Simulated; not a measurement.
**By hand: formation energy of TiC (NiAs type, P6₃/mmc) from the elements**

Consider the formation energy of TiC (NiAs type, P6₃/mmc) from the elements. Reaction: C (graphite) + Ti (hcp) → TiC (NiAs type). The sign is products less reactants. The value is per atom of the solid.

TiC (NiAs type, P6₃/mmc), 4 atoms in the cell; this is a structure built by hand that this text hasn't matched to a measured one; spin state with PBE: run without spin. Conventional cell: a = 3.011 Å, b = 3.011 Å, c = 5.340 Å, α = 90.00°, β = 90.00°, γ = 120.00°.

Method: PAW, neutral cells at 0 K with nuclei at rest, on structures from PBE+D3(BJ). The program runs with its default PAW set. Other levels take these structures. The lattices are those relaxed with PBE+D3(BJ), so at other levels the solids can be strained. A dispersion term (D3(BJ), or D4 for r2SCAN) was computed beside these levels and is taken off wherever the name lacks it.

Total energies of the cells in eV, at zero smearing width. They compare only within one column; the weights balance every element.

| cell | atoms | weight | PBE |
|---|---|---|---|
| TiC (NiAs type) | 4 | +2 | -5502.76271 |
| C (graphite) | 4 | −1 | -1003.71719 |
| Ti (hcp) | 2 | −2 | -4999.29879 |

PBE: 2 × (-5502.76271) − (-1003.71719) − 2 × (-4999.29879) = -3.211 eV; dividing by 8 atoms gives -0.40 eV/atom.

What follows from the PBE value: A formula unit of TiC has 2 atoms, so it forms with -0.4013 × 2 = -0.803 eV, or -77.5 kJ/mol at 96.485 kJ/mol per eV.
